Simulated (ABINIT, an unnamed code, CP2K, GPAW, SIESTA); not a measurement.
# One structure in several programs: MgSe (F-43m, 2 atoms in the cell)

Band-structure calculation.

```xyz
2
Lattice="0.0000 2.9689 2.9689 2.9689 0.0000 2.9689 2.9689 2.9689 0.0000" Properties=species:S:1:pos:R:3 pbc="T T T"
Mg     0.0000     0.0000     0.0000
Se     1.4845     1.4845     1.4845
```

Shared settings, as the unnamed code writes them: kpoints.mp_grid.grid = 7 7 7; scf.occupations.method = fixed. Potentials and cutoffs stand in the table.

| code | model | gap along the path (eV) | smallest direct gap (eV) | cutoff |
|---|---|---|---|---|
| ABINIT | PBEsol, norm-conserving pseudopotentials (PseudoDojo nc-sr-04 PBEsol standard) | 2.51 | 2.51 | 43 Ha |
| CP2K | PBEsol, GPW, TZVP-MOLOPT-SR-GTH basis, GTH-PBE potentials (GTH_POTENTIALS) | 2.38 | 2.38 | grid 400 Ry |
| GPAW | PBEsol, GPAW PAW datasets PBEsol (made by gpaw-setup) | 2.53 | 2.53 | 850 eV |
| SIESTA | GGA PBEsol, numerical atomic orbitals DZP, PseudoDojo PBEsol standard norm-conserving potentials (rewritten from UPF to PSML) | 2.71 | 2.71 | grid 300 Ry |
| unnamed code | PBEsol, PAW files made with PBE | 2.52 | 2.52 | 420 eV |

The spread over the programs that give each value: gap along the path within 0.33 eV; smallest direct gap within 0.33 eV.

CP2K and SIESTA use small atom-centred bases, whose incompleteness enters pressures, forces and empty levels differently from a plane-wave cutoff.

In the gap along the path, SIESTA stands apart from the plane-wave programs.

The starting cell comes from a database of computed structures (which also holds hypothetical and non-ambient phases and stackings), without a prior relaxation at this level.

Left out of this page: Quantum ESPRESSO and Elk (not drawn, or without a comparable value); FLEUR (with a known weakness of the program).

Keys are those of the unnamed code.
